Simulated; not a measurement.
Effect of biaxial strain +0.60 %, plane normal [001], relaxed out of plane on BaZrO3

The parent structure is BaZrO₃ in the cubic perovskite structure (space group Pm-3m, No. 221; a = 4.227 Å). Axes: x, y, z lie along the cube axes.

Now apply this change: biaxial strain +0.60 %, plane normal [001], relaxed out of plane (Cartesian); in-plane vectors clamped, the third vector and the atoms free.

Calculations: PBE, PAW, 420 eV (without spin-orbit coupling). Γ-centred 8×8×8 mesh, Fermi–Dirac width 0.05 eV.

```tsv
quantity	base	changed	shift
volume per atom	15.11 Å³	15.24 Å³	+0.13 Å³
energy relative to the base (free energy F)	0 meV/atom	+1.1 meV/atom	+1.1 meV/atom
pressure (mean of the normal stresses, compression positive)	0.01 GPa	-1.26 GPa	-1.27 GPa
band gap	3.18 eV	3.13 eV	-0.05 eV
gap character	–	indirect, A → Γ	–
smallest direct gap	3.40 eV	3.36 eV	-0.047 eV
electron mass	–	2.8 mₑ out of plane, 0.36 mₑ in plane (at Γ)	–
out-of-plane strain	–	-0.32 %	–
mean in-plane stress (compression positive)	–	-1.9 GPa	–
```

Final structure (turned so that z lies along the plane normal):

```
BaZrO3
1.0
    4.25252     0.00000     0.00000
    0.00000     4.25252     0.00000
    0.00000     0.00000     4.21375
Ba Zr O
1 1 3
Direct
  0.00000   0.00000   0.00000
  0.50000   0.50000   0.50000
  0.50000   0.00000   0.50000
  0.00000   0.50000   0.50000
  0.50000   0.50000   0.00000
```

Cost of the whole job for the changed cell (relaxation, final SCF and bands): around 20 core-seconds (rough).

Effective masses come from finite differences of ±0.01 Å⁻¹. Stability against distortions was not tested. k-point labels follow each cell's own Brillouin zone.
